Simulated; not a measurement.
The work function (top / bottom face where they differ) in a series of structures.

Cell A: a slab of Ti (hcp, P6₃/mmc) cut along (0001), 40 atoms, hexagonal cell of 8.82 Å (67.4 Å²), symmetry P3 within 0.02 Å, 9.8 Å thick under 16 Å of vacuum, in-plane vectors held at the crystal's; planes from bottom to top: Ti9 × 3 | Ti8 | Ti | CH3; added, foreign or displaced atoms, above the top plane: CH3 bound through C to 1 Ti at 2.11 Å; spin state with PBE: run without spin, k-point mesh 5×5×1.
```
Ti36CH3
1.0
    8.81956     0.00000     0.00000
    4.40978     7.63796     0.00000
    0.00000     0.00000    25.47726
Ti C H
36 1 3
Cartesian
  8.82890   1.71388   8.07271
  2.94817   1.72327   8.09972
  5.85308   1.69155   8.09972
 10.29198   4.22915   8.06433
  4.42809   4.22314   8.09972
  7.33612   4.24824   8.06433
 11.74041   6.78912   8.07271
  5.88937   6.77293   8.07271
  8.83058   6.79854   8.06433
  0.00000   0.00000  10.20489
  2.94414   0.00835  10.22676
  5.88272  -0.00319  10.26105
  1.46566   2.54497  10.26105
  4.40978   2.54599  10.31919
  7.34025   2.54552  10.22676
  2.94495   5.08408  10.22676
  5.88096   5.09618  10.26105
  8.81956   5.09198  10.20830
  8.76618   1.64794  12.66591
  3.00916   1.70600  12.71375
  5.83754   1.75301  12.71375
 10.27776   4.30059  12.64259
  4.38264   4.17896  12.71375
  7.40510   4.22483  12.64259
 11.82887   6.76777  12.66591
  5.86363   6.86022  12.66591
  8.77582   6.75051  12.64259
  0.00000   0.00000  14.87483
  2.97829   0.00524  14.83760
  5.85913  -0.01205  14.75380
  1.46978   2.56984  14.75380
  4.40978   2.54599  15.33024
  7.32588   2.57666  14.83760
  2.92517   5.05607  14.83760
  5.90044   5.08018  14.75380
  8.81956   5.09198  14.87670
  4.40978   2.54599  17.43680
  5.36662   2.16119  17.83226
  4.26461   3.56704  17.83226
  3.59811   1.90974  17.83226
```

Cell B: a slab of Ti (hcp, P6₃/mmc) cut along (0001), 40 atoms, hexagonal cell of 8.82 Å (67.4 Å²), symmetry P3m1 within 0.02 Å, 9.0 Å thick under 16 Å of vacuum, in-plane vectors held at the crystal's; planes from bottom to top: Ti9 × 4 | C | H3; added, foreign or displaced atoms, above the top plane: CH3 bound through C to 3 Ti at 2.37 Å; spin state with PBE: run without spin, k-point mesh 5×5×1.
```yaml
crystal:
  lattice:
    - [8.81956, 0.00000, 0.00000]
    - [4.40978, 7.63796, 0.00000]
    - [0.00000, 0.00000, 25.02819]
  atoms:
    - { symbol: Ti, position: [0.88749, 0.22293, 0.32428] }
    - { symbol: Ti, position: [0.22293, 0.22291, 0.32428] }
    - { symbol: Ti, position: [0.55548, 0.22249, 0.32475] }
    - { symbol: Ti, position: [0.88847, 0.55630, 0.32398] }
    - { symbol: Ti, position: [0.22249, 0.55537, 0.32475] }
    - { symbol: Ti, position: [0.55537, 0.55548, 0.32475] }
    - { symbol: Ti, position: [0.88856, 0.88847, 0.32398] }
    - { symbol: Ti, position: [0.22291, 0.88749, 0.32428] }
    - { symbol: Ti, position: [0.55630, 0.88856, 0.32398] }
    - { symbol: Ti, position: [0.99987, 0.99994, 0.41021] }
    - { symbol: Ti, position: [0.33353, 0.99987, 0.41021] }
    - { symbol: Ti, position: [0.66669, 0.00003, 0.41076] }
    - { symbol: Ti, position: [0.99994, 0.33353, 0.41021] }
    - { symbol: Ti, position: [0.33346, 0.33331, 0.41158] }
    - { symbol: Ti, position: [0.66657, 0.33346, 0.41158] }
    - { symbol: Ti, position: [0.00003, 0.66662, 0.41076] }
    - { symbol: Ti, position: [0.33331, 0.66657, 0.41158] }
    - { symbol: Ti, position: [0.66662, 0.66669, 0.41076] }
    - { symbol: Ti, position: [0.88763, 0.22287, 0.50785] }
    - { symbol: Ti, position: [0.22287, 0.22283, 0.50785] }
    - { symbol: Ti, position: [0.55456, 0.22439, 0.50919] }
    - { symbol: Ti, position: [0.88929, 0.55461, 0.50740] }
    - { symbol: Ti, position: [0.22439, 0.55439, 0.50919] }
    - { symbol: Ti, position: [0.55439, 0.55456, 0.50919] }
    - { symbol: Ti, position: [0.88943, 0.88929, 0.50740] }
    - { symbol: Ti, position: [0.22283, 0.88763, 0.50785] }
    - { symbol: Ti, position: [0.55461, 0.88943, 0.50740] }
    - { symbol: Ti, position: [0.00033, 0.00044, 0.59444] }
    - { symbol: Ti, position: [0.33257, 0.00033, 0.59444] }
    - { symbol: Ti, position: [0.66803, 0.99737, 0.59403] }
    - { symbol: Ti, position: [0.00044, 0.33257, 0.59444] }
    - { symbol: Ti, position: [0.33313, 0.33289, 0.59705] }
    - { symbol: Ti, position: [0.66731, 0.33313, 0.59705] }
    - { symbol: Ti, position: [0.99737, 0.66793, 0.59403] }
    - { symbol: Ti, position: [0.33289, 0.66731, 0.59705] }
    - { symbol: Ti, position: [0.66793, 0.66803, 0.59403] }
    - { symbol: C, position: [0.44444, 0.44444, 0.66318] }
    - { symbol: H, position: [0.57661, 0.37855, 0.68240] }
    - { symbol: H, position: [0.37818, 0.57661, 0.68240] }
    - { symbol: H, position: [0.37855, 0.37818, 0.68240] }
```

All numbers come from an electronic-structure code, plane waves with PAW, the program's default PAW set, cutoff 420 eV, 500 eV for r2SCAN. The structures are at rest with PBE, within the held lattices; other levels are single points on them. Neutral cells; Fermi-Dirac smearing of at most 0.10 eV in the solids, energies taken to zero width. The lattices are those relaxed with PBE, so at other levels the solids can be strained, which adds to the spread. Larger cells are relaxed from a start prepared with the learned potential CHGNet, on a coarser mesh till forces fall under 0.03 eV/Å, which some starts already meet. Cells are local rest points, mostly with their start's symmetry. Values are for these cell sizes. A dispersion term ran beside these levels; it doesn't touch the electrons. Vacuum level less Fermi level; the slabs are metallic.

**Question.** Predict the work function (top / bottom face where they differ) (eV) of each cell with r2SCAN.

**Answer.** 
```
system       r2SCAN
------  -----------
A       4.45 / 4.51
B       4.10 / 4.52
```

With r2SCAN the top face's value of A exceeds that of B by 0.35 eV.

**Question.** Does the picture change with the functional?

**Answer.** 
```
cell          PBE
----  -----------
A            4.38
B     4.03 / 4.39
```

With PBE the top face's value of A exceeds that of B by 0.35 eV.
